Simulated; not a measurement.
This concerns the energy change from cell B to cell A (net 2 H taken out and 1 O taken out, other atoms rearranged, in a slab cell with 12 atoms a plane). Reaction: cell B → cell A + H2O (gas). A negative value means that the right-hand side lies lower.

Cell A: a slab of ZnO (wurtzite, P6₃mc) cut along (1 0 -1 0), 95 atoms, rectangular cell of 9.84 × 10.59 Å (104.2 Å²), symmetry Pm within 0.02 Å, 9.5 Å thick under 16 Å of vacuum, in-plane vectors held at the crystal's; planes from bottom to top: Zn6O6 × 6 | Zn12O11, its two faces unlike (dipole correction applied); O missing from the crystal's sites; added, foreign or displaced atoms, within the planes: Zn bound to 2 O at 2.00 Å; spin state with PBE: run without spin, k-point mesh 3×2×1.
```xyz
95
Lattice="9.8382 0.0000 0.0000 0.0000 10.5865 0.0000 0.0000 0.0000 25.4668" Properties=species:S:1:pos:R:3 pbc="T T T"
Zn     5.7420     2.6242     8.8162
Zn     7.3804     0.1703     8.3658
O      5.7423     4.6213     8.9555
O      7.3816     1.9989     8.0096
Zn     4.0992     2.5977    11.7208
Zn     5.7416    -0.0153    10.9279
O      4.0992     4.6086    11.7807
O      5.7455     1.9725    10.8137
Zn     2.4678     2.6212    14.5334
Zn     4.0992    -0.0535    13.7356
O      2.4718     4.6192    14.6142
O      4.0992     1.9561    13.6367
Zn     0.8391     2.8478    17.0809
Zn     2.4830     0.0483    16.6752
O      0.8948     4.6936    17.3961
O      2.5170     2.0444    16.5131
Zn     5.7405     7.9187     8.8251
Zn     7.3815     5.4663     8.3528
O      5.7398     9.9146     8.9705
O      7.3812     7.2982     8.0157
Zn     4.0992     7.8974    11.7328
Zn     5.7481     5.2778    10.9123
O      4.0992     9.9048    11.8132
O      5.7427     7.2665    10.8220
Zn     2.4652     7.9253    14.5606
Zn     4.0992     5.2586    13.6827
O      2.4666     9.9146    14.6772
O      4.0992     7.2667    13.6565
Zn     0.8512     8.0939    17.0955
Zn     2.6156     5.2127    16.6085
O      0.8406     9.9324    17.4273
O      2.4945     7.2122    16.5238
Zn     9.0183     2.6241     8.8242
Zn     0.8181     0.1703     8.3658
O      9.0183     4.6217     8.9645
O      0.8169     1.9989     8.0096
Zn     7.3800     2.6013    11.7434
Zn     9.0183    -0.0156    10.9372
O      7.3807     4.6121    11.8155
O      9.0183     1.9725    10.8215
Zn     5.7307     2.6212    14.5334
Zn     7.3725    -0.0506    13.7481
O      5.7267     4.6192    14.6142
O      7.3804     1.9618    13.6656
Zn     4.0992     3.1738    16.9750
Zn     5.7155     0.0483    16.6752
O      5.6814     2.0444    16.5131
Zn     9.0183     7.9199     8.8333
Zn     0.8170     5.4663     8.3528
O      9.0183     9.9154     8.9789
O      0.8172     7.2982     8.0157
Zn     7.3784     7.8946    11.7508
Zn     9.0183     5.2779    10.9222
O      7.3768     9.9043    11.8255
O      9.0183     7.2671    10.8291
Zn     5.7333     7.9253    14.5606
Zn     7.3860     5.2522    13.7369
O      5.7319     9.9146    14.6772
O      7.3775     7.2633    13.6761
Zn     4.0992     8.1411    17.1068
Zn     5.5828     5.2127    16.6085
O      4.0992     9.9506    17.4870
O      5.7039     7.2122    16.5238
Zn     2.4565     2.6242     8.8162
Zn     4.0992     0.1699     8.3655
O      2.4562     4.6213     8.9555
O      4.0992     1.9998     8.0143
Zn     0.8185     2.6013    11.7434
Zn     2.4568    -0.0153    10.9279
O      0.8178     4.6121    11.8155
O      2.4529     1.9725    10.8137
Zn     9.0183     2.6277    14.5559
Zn     0.8260    -0.0506    13.7481
O      9.0183     4.6178    14.6656
O      0.8181     1.9618    13.6656
Zn     7.3594     2.8478    17.0809
Zn     9.0183    -0.0222    16.6646
O      7.3036     4.6936    17.3961
O      9.0183     1.9942    16.5345
Zn     2.4579     7.9187     8.8251
Zn     4.0992     5.4629     8.3571
O      2.4586     9.9146     8.9705
O      4.0992     7.2953     8.0191
Zn     0.8201     7.8946    11.7508
Zn     2.4504     5.2778    10.9123
O      0.8217     9.9043    11.8255
O      2.4557     7.2665    10.8220
Zn     9.0183     7.9340    14.5643
Zn     0.8125     5.2522    13.7369
O      9.0183     9.9218    14.6629
O      0.8210     7.2633    13.6761
Zn     7.3473     8.0939    17.0955
Zn     9.0183     5.2818    16.6640
O      7.3579     9.9324    17.4273
O      9.0183     7.2794    16.5227
```

Cell B: a slab of ZnO (wurtzite, P6₃mc) cut along (1 0 -1 0), 98 atoms, rectangular cell of 9.84 × 10.59 Å (104.2 Å²), symmetry Pm within 0.02 Å, 11.1 Å thick under 15 Å of vacuum, in-plane vectors held at the crystal's; planes from bottom to top: Zn12O12 | Zn6O6 × 4 | Zn12O11 | H2O, its two faces unlike (dipole correction applied); O missing from the crystal's sites; added, foreign or displaced atoms, above the top plane and within the planes: ZnH2O bound through Zn to 3 O at 1.94–2.15 Å; Zn bound to 3 O at 1.93–1.94 Å; spin state with PBE: run without spin, k-point mesh 3×2×1.
```xyz
98
Lattice="9.8382 0.0000 0.0000 0.0000 10.5865 0.0000 0.0000 0.0000 25.9957" Properties=species:S:1:pos:R:3 pbc="T T T"
Zn     5.7408     2.6648     8.7866
Zn     7.3785     0.2114     8.2990
O      5.7424     4.6597     8.9354
O      7.3808     2.0453     7.9738
Zn     4.0992     2.6372    11.6969
Zn     5.7457     0.0238    10.8623
O      4.0992     4.6456    11.7640
O      5.7439     2.0122    10.7832
Zn     2.4869     2.6981    14.5317
Zn     4.0992    -0.0028    13.6456
O      2.4750     4.6777    14.6258
O      4.0992     1.9995    13.6230
Zn     0.8299     2.9665    17.0294
Zn     2.2831    -0.0268    16.4365
O      0.9675     4.7958    17.3729
O      2.3958     1.9894    16.4511
Zn     5.7422     7.9540     8.7777
Zn     7.3811     5.5017     8.3261
O      5.7415     9.9527     8.9085
O      7.3811     7.3300     7.9696
Zn     4.0992     7.9340    11.6813
Zn     5.7475     5.3159    10.8926
O      4.0992     9.9447    11.7409
O      5.7456     7.3048    10.7775
Zn     2.4654     7.9217    14.5146
Zn     4.0992     5.2896    13.6724
O      2.4509     9.9276    14.5439
O      4.0992     7.2997    13.5987
Zn     0.8245     8.0861    17.0954
Zn     2.7725     5.3090    16.6214
O      0.7969     9.9317    17.4557
O      2.5312     7.3934    16.5112
Zn     9.0183     2.6660     8.7921
Zn     0.8200     0.2114     8.2990
O      9.0183     4.6608     8.9427
O      0.8177     2.0453     7.9738
Zn     7.3771     2.6478    11.7125
Zn     9.0183     0.0279    10.8544
O      7.3812     4.6561    11.8014
O      9.0183     2.0167    10.7899
Zn     5.7116     2.6981    14.5317
Zn     7.4024     0.0066    13.6517
O      5.7235     4.6777    14.6258
O      7.3681     2.0125    13.6365
Zn     4.0992     1.8627    17.3603
Zn     5.9153    -0.0268    16.4365
O      4.0992     3.0696    19.0946
O      5.8027     1.9894    16.4511
Zn     9.0183     7.9548     8.7830
Zn     0.8174     5.5017     8.3261
O      9.0183     9.9542     8.9055
O      0.8174     7.3300     7.9696
Zn     7.3807     7.9265    11.7080
Zn     9.0183     5.3166    10.9005
O      7.3857     9.9405    11.7541
O      9.0183     7.3052    10.7815
Zn     5.7331     7.9217    14.5146
Zn     7.3829     5.2840    13.7318
O      5.7476     9.9276    14.5439
O      7.3887     7.2978    13.6360
Zn     4.0992     8.3883    17.0784
Zn     5.4260     5.3090    16.6214
O      4.0992    10.3041    17.3153
O      5.6672     7.3934    16.5112
Zn     2.4576     2.6648     8.7866
Zn     4.0992     0.2088     8.3086
O      2.4561     4.6597     8.9354
O      4.0992     2.0425     7.9792
Zn     0.8214     2.6478    11.7125
Zn     2.4527     0.0238    10.8623
O      0.8173     4.6561    11.8014
O      2.4545     2.0122    10.7832
Zn     9.0183     2.6590    14.5143
Zn     0.7960     0.0066    13.6517
O      9.0183     4.6489    14.6657
O      0.8304     2.0125    13.6365
Zn     7.3686     2.9665    17.0294
Zn     9.0183     0.0480    16.6534
O      7.2310     4.7958    17.3729
O      9.0183     2.0625    16.5129
Zn     2.4563     7.9540     8.7777
Zn     4.0992     5.4988     8.3329
O      2.4570     9.9527     8.9085
O      4.0992     7.3282     7.9786
Zn     0.8177     7.9265    11.7080
Zn     2.4510     5.3159    10.8926
O      0.8127     9.9405    11.7541
O      2.4528     7.3048    10.7775
Zn     9.0183     7.9845    14.5273
Zn     0.8156     5.2840    13.7318
O      9.0183     9.9783    14.6379
O      0.8097     7.2978    13.6360
Zn     7.3740     8.0861    17.0954
Zn     9.0183     5.3082    16.6534
O      7.4016     9.9317    17.4557
O      9.0183     7.2932    16.4821
H      4.8591     3.6768    18.9509
H      3.3393     3.6768    18.9509
```

Reference: an isolated H2O molecule (singlet) in a box of 11 × 13 × 13 Å.

All numbers come from an electronic-structure code, plane waves with PAW, the program's default PAW set, cutoff 420 eV, 500 eV for r2SCAN. The structures are at rest with PBE, within the held lattices; other levels are single points on them. Neutral cells; Fermi-Dirac smearing of at most 0.05 eV in the solids, energies taken to zero width. The lattices are those relaxed with PBE, so at other levels the solids can be strained, which adds to the spread. Larger cells are relaxed from a start prepared with the learned potential CHGNet, on a coarser mesh till forces fall under 0.03 eV/Å, which some starts already meet. A dispersion term (D3(BJ), or D4 for r2SCAN) was computed beside these levels and is taken off wherever the name lacks it. The PAW files were made for PBE and serve at the other functionals too. Space groups of crystals are read within 0.01 Å. No zero-point or thermal terms. No structure search was made; lower ones may exist. Values are for these cell sizes. Cell A has symmetry Pm within 0.02 Å and got no random move, so less symmetric positions, which may lie lower, weren't tried. Cell B has symmetry Pm within 0.02 Å and got no random move, so less symmetric positions, which may lie lower, weren't tried.

### Question
Estimate the value that PBE returns for this input.

### Answer
-0.31 eV, for cell B → cell A + H2O (gas).

### Question
What do the other levels give, and how wide is the spread?

### Answer
```csv
Level,value (eV),less PBE
r2SCAN,-0.21,0.10
```

The levels shown span 0.10 eV, from PBE (-0.31) to r2SCAN (-0.21).
